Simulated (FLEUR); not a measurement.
**Input and output of a self-consistent single point for SiS2 (Ibam, 6 atoms in the cell) (FLEUR)**

Method of the run: PBE, all-electron FLAPW (FLEUR), scalar-relativistic valence.

Input as run:

Input of the input generator:

```
scf SiS2
&input film=f /
-2.9402330000 5.0224080000 2.8376100000
2.9402330000 -5.0224080000 2.8376100000
2.9402330000 5.0224080000 -2.8376100000
1.8897261246
1.0 1.0 1.0

6
14 0.7500000000 0.7500000000 0.0000000000
14 0.2500000000 0.2500000000 0.0000000000
16 0.8847500000 0.7985600000 0.6833100000
16 0.1152500000 0.2014400000 0.3166900000
16 0.6152500000 0.2985600000 0.9138100000
16 0.3847500000 0.7014400000 0.0861900000

&comp jspins=1 /
&kpt div1=6 div2=6 div3=6 gamma=t /
&end /
```

```xml
<?xml version="1.0" encoding="UTF-8" standalone="no"?>
<fleurInput fleurInputVersion="0.39">
   <comment>
      scf SiS2                                                                                            
   </comment>
   <calculationSetup>
      <cutoffs Kmax="4.2" Gmax="14.7" GmaxXC="14.7" numbands="0"/>
      <scfLoop itmax="80" minDistance="0.00001" maxIterBroyd="99" imix="Anderson" alpha="0.05" precondParam="0.0" spinf="2.0"/>
      <coreElectrons ctail="T" frcor="F" kcrel="0" coretail_lmax="0"/>
      <xcFunctional name="pbe" relativisticCorrections="F"/>
      <magnetism jspins="1"/>
      <soc l_soc="F" theta="0.0" phi="0.0" spav="F"/>
      <expertModes spex="0" secvar="F"/>
      <geometryOptimization l_f="T" forcealpha="1.0" forcemix="BFGS" epsdisp="0.00001" epsforce="0.00001"/>
      <ldaU l_linMix="F" mixParam="0.05" spinf="1.0"/>
   </calculationSetup>
   <cell>
      <bzIntegration valenceElectrons="32.0" mode="hist" fermiSmearingEnergy="0.00073499">
         <kPointListSelection listName="default-1"/>
         <!-- k-points included here -->
         <xi:include xmlns:xi="http://www.w3.org/2001/XInclude" href="kpts.xml"> </xi:include>
      </bzIntegration>
      <!-- symmetry operations included here -->
      <xi:include xmlns:xi="http://www.w3.org/2001/XInclude" href="sym.xml"> </xi:include>
      <bulkLattice scale="1.0">
         <bravaisMatrix>
            <row-1>   -5.5562351125110316     9.4909756060000365     5.3623057484262064</row-1>
            <row-2>    5.5562351125110316    -9.4909756060000365     5.3623057484262064</row-2>
            <row-3>    5.5562351125110316     9.4909756060000365    -5.3623057484262064</row-3>
         </bravaisMatrix>
      </bulkLattice>
   </cell>
   <atomSpecies>
      <species name="Silicon (Si)" element="Si" atomicNumber="14">
         <mtSphere radius="1.92" gridPoints="665" logIncrement="0.017"/>
         <atomicCutoffs lmax="8" lnonsphr="6"/>
         <electronConfig flipSpins="F">
            <coreConfig>(1s1/2) (2s1/2) (2p1/2) (2p3/2)</coreConfig>
            <valenceConfig>(3s1/2) (3p1/2) (3p3/2)</valenceConfig>
            <stateOccupation state="(3p1/2)" spinUp="0.3333333333333" spinDown="0.3333333333333"/>
            <stateOccupation state="(3p3/2)" spinUp="0.6666666666667" spinDown="0.6666666666667"/>
         </electronConfig>
         <energyParameters s="3" p="3" d="3" f="4"/>
      </species>
      <species name="Sulfur (S)" element="S" atomicNumber="16">
         <mtSphere radius="1.92" gridPoints="665" logIncrement="0.017"/>
         <atomicCutoffs lmax="8" lnonsphr="6"/>
         <electronConfig flipSpins="F">
            <coreConfig>(1s1/2) (2s1/2) (2p1/2) (2p3/2)</coreConfig>
            <valenceConfig>(3s1/2) (3p1/2) (3p3/2)</valenceConfig>
            <stateOccupation state="(3p1/2)" spinUp="0.6666666666667" spinDown="0.6666666666667"/>
            <stateOccupation state="(3p3/2)" spinUp="1.3333333333333" spinDown="1.3333333333333"/>
         </electronConfig>
         <energyParameters s="3" p="3" d="3" f="4"/>
      </species>
   </atomSpecies>
   <atomGroups>
      <atomGroup species="Silicon (Si)">
         <relPos label="                   1">-1.000/4.000 -1.000/4.000 .0000000000</relPos>
         <relPos label="                   2">1.000/4.000 1.000/4.000 .0000000000</relPos>
         <force calculate="T" relaxXYZ="TTT"/>
      </atomGroup>
      <atomGroup species="Sulfur (S)">
         <relPos label="                   3">-.1152500000 -.2014400000 -.3166900000</relPos>
         <relPos label="                   4">.1152500000 .2014400000 .3166900000</relPos>
         <relPos label="                   5">-.3847500000 .2985600000 -.0861900000</relPos>
         <relPos label="                   6">.3847500000 -.2985600000 .0861900000</relPos>
         <force calculate="T" relaxXYZ="TTT"/>
      </atomGroup>
   </atomGroups>
   <output dos="F" band="F" slice="F">
      <checks vchk="F" cdinf="F"/>
      <bandDOS minEnergy="-.5*Htr" maxEnergy="0.5*Htr" sigma="0.015" storeEVData="T"/>
      <vacuumDOS vacdos="F" integ="F" star="F" nstars="0" locx1="0.0" locy1="0.0" locx2="0.0" locy2="0.0" nstm="0" tworkf="0.0"/>
      <unfoldingBand unfoldBand="F" supercellX="1" supercellY="1" supercellZ="1"/>
      <plotting iplot="0" polar="F">
         <plot TwoD="T" vec1="  1.0  0.0  0.0" vec2="  0.0  1.0  0.0" vec3="  0.0  0.0  1.0" zero="  0.0  0.0  0.0" file="plot"/>
      </plotting>
      <chargeDensitySlicing numkpt="0" minEigenval="0.0" maxEigenval="0.0" nnne="0" pallst="F"/>
      <specialOutput eonly="F"/>
      <magneticCircularDichroism mcd="F" energyLo="-10.0" energyUp="0.0"/>
   </output>
  <!-- We include the file relax.xml here to enable relaxations (see documentation) -->
  <xi:include xmlns:xi="http://www.w3.org/2001/XInclude" href="relax.xml"> <xi:fallback/> </xi:include>
</fleurInput>
```

Output, abridged:

```
      Welcome to FLEUR        (www.flapw.de)
      MaX-Release 8.1          (www.max-centre.eu)

 ========== k-point set info ==========
 Selected k-point list: default-1
 k-point list type: mesh
 6 x 6 x 6
 Number of k points: 46

 ------------Calculation Setup---------------------------
           1           2          23          46
 Number of basis functions:         1440
 Iteration:     1   Distance:       7.92645807 me/bohr^3
 Iteration:     2   Distance:       7.33292037 me/bohr^3
 Iteration:     3   Distance:       2.52437861 me/bohr^3
 Iteration:     4   Distance:       0.98868717 me/bohr^3
 Iteration:     5   Distance:       0.86272448 me/bohr^3
 Iteration:     6   Distance:       0.26570434 me/bohr^3
   [... 5 lines left out ...]
 Iteration:    12   Distance:       0.00206291 me/bohr^3
 Iteration:    13   Distance:       0.00031080 me/bohr^3
 Iteration:    14   Distance:       0.00002714 me/bohr^3
 Iteration:    15   Distance:       0.00002379 me/bohr^3
 Iteration:    16   Distance:       0.00000195 me/bohr^3
 Reset of history

 Run finished successfully
 Stop message:
   Structural relaxation: new displacements generated

[file out, last iteration]
             iter=     17
          p o t e n t i a l   g e n e r a t o r
[...]
          integral of pseudo charge density inside the slab=        0.000000   0.000000
     coulomb potential in the interstitial region:
          density-coulomb potential integrals
          total density-coulomb potenti    -3218.1840783491
          density-effective potential integrals for spin  1
          total density-effective poten   -3.4046338074E+03
          charge density-energy density integrals
          total charge density-energy d   -1.4429239194E+02
 Updated energy parameters for spin:           1
  Atom    1 3s branch from -4.88 to  1.50 htr. ; e_l = -0.3666
  Atom    1 3p branch from -3.26 to  1.98 htr. ; e_l = -0.2013
  Atom    1 3d branch from -9.99 to  2.23 htr. ; e_l = -0.0192
  Atom    1 4f branch from -9.99 to  4.91 htr. ; e_l =  0.1455
  Atom    2 3s branch from -7.46 to  0.69 htr. ; e_l = -0.4550
  Atom    2 3p branch from -5.43 to  1.28 htr. ; e_l = -0.1807
  Atom    2 3d branch from -9.99 to  1.90 htr. ; e_l =  0.0526
  Atom    2 4f branch from -9.99 to  4.73 htr. ; e_l =  0.2205
[...]
 fermi energy and band-weighting factors:
at   0.00000   0.00000   0.00000   k-weight:    0.004630
   25 eigenvalues :
   -0.463028   -0.393682   -0.375402   -0.371970   -0.213203   -0.154310   -0.109233   -0.077056
   -0.073439   -0.037495   -0.036435   -0.003211   -0.002141    0.027118    0.030069    0.044977
    0.190787    0.195177    0.195942    0.249938    0.274544    0.284108    0.287621    0.307751
    0.310398
   [... 2 blocks of this kind left out ...]

[...]
FERMIE:
          first approx. to ef    (T=0)  :   0.057442 htr   (energy of the highest occ. eigenvalue)
          number of occ. states  (T=0)  :        736
          first approx. to seigv (T=0)  :  -4.406833 htr
          sum of weights of occ. states :  16.000000
          sum of semicore charge        :   0.000000 e
FERHIS:  Fermi-Energy by histogram:
          bandgap                     :   0.103075 htr
          charge neutrality (T=0)     :   0.000000    (zero if the highest occ. eigenvalue is "entirely" occupied)
          no eigenvalues within 8 tkb of ef reverts to the t=0 k method.
          number of occ. states       :       736
          sum of the valence weights  :   16.000000
          entropy         :   0.000000 *kb htr/K =   0.00000 htr/K
          sum of val. single particle energies:        -4.4068332788 htr
 Direct bandgap for spin            1 :   0.10858928363829881       Htr
 at k-point           46  with k-vector   0.50000000000000000       0.50000000000000000       0.50000000000000000
          valence density: spin= 1
[...]
     l-like charge
     atom     s        p        d        f        total
 -->  1    0.64050  0.73117  0.14551  0.01237    1.53195
 -->  2    1.31781  2.29065  0.03924  0.00288    3.65100
          total charge for spin  1=   32.000000
          interst. charge =      14.332095
          mt charge=              1.531945    3.651004
          total charge  =   32.000000
          z= 14.     r(1)=  0.240428E-04     dx= 0.017000     m.t.index= 665
               n    l     j    energy       weight
               1.   0.   0.5  -65.3843      2.0000
               2.   0.   0.5   -4.8813      2.0000
               2.   1.   0.5   -3.2822      2.0000
               2.   1.   1.5   -3.2585      4.0000
          atom type    1  (spin 1)
          kinetic energy=  0.285509436772E+03     sum of the eigenvalues= -0.160129614811E+03
          0.00539538  electrons lost from core.
          z= 16.     r(1)=  0.240428E-04     dx= 0.017000     m.t.index= 665
               n    l     j    energy       weight
               1.   0.   0.5  -88.0851      2.0000
               2.   0.   0.5   -7.4611      2.0000
               2.   1.   0.5   -5.4628      2.0000
               2.   1.   1.5   -5.4164      4.0000
          atom type    2  (spin 1)
          kinetic energy=  0.387596990580E+03     sum of the eigenvalues= -0.223683663207E+03
          0.00044978  electrons lost from core.
          total charge for spin  1=   92.000000
          interst. charge =      14.344523
          mt charge=             11.526552   13.650593
          total charge  =   92.000000
          zc=    92.000000     qfix=    1.000000
     t o t a l  e n e r g y
          sum of eigenvalues =             -1219.4007157307
          density-coulomb potential int    -3218.1840783491
          density-effective potential i    -3404.6338073690
          charge density-ex.-corr.energ     -144.2923919408
          el.-nucl. inter. diff. m.t.        679.8399377208
          Madelung term for atom type:       -15.4112717791
          el.-nucl. inter. diff. m.t.       1876.2936946590
          Madelung term for atom type:       -37.3095946037
 ---->    total energy=                    -2177.0058382395 htr
 ---->    (input%tkb*entropy) TS=              0.0000000000 htr
 ---->    free energy=                     -2177.0058382395 htr
      extrapolation for T->0
 ---->    total electron energy=           -2177.0058382395 htr
 ***** TOTAL FORCES ON ATOMS *****
 TOTAL FORCE FOR ATOM TYPE=  1  X=  0.000   Y=  0.000   Z= -2.681
                       FX_TOT= 0.000000 FY_TOT= 0.000000 FZ_TOT= 0.000000
 TOTAL FORCE FOR ATOM TYPE=  2  X= -2.238   Y= -2.188   Z=  0.000
                       FX_TOT= 0.009154 FY_TOT= 0.008854 FZ_TOT= 0.000000
```

The run converged in 16 iterations. FLEUR gives forces in its relaxation mode, with a further iteration, so its stop message speaks of a relaxation.

The starting cell comes from a database of computed structures (which also holds hypothetical and non-ambient phases and stackings), without a prior relaxation at this level. Its lattice was rescaled by a random factor within 2.5 % of one. Values depend on the basis (sphere radii, cutoffs, local orbitals), which need not be converged.

Cost on one core of a shared machine: roughly 20 min.
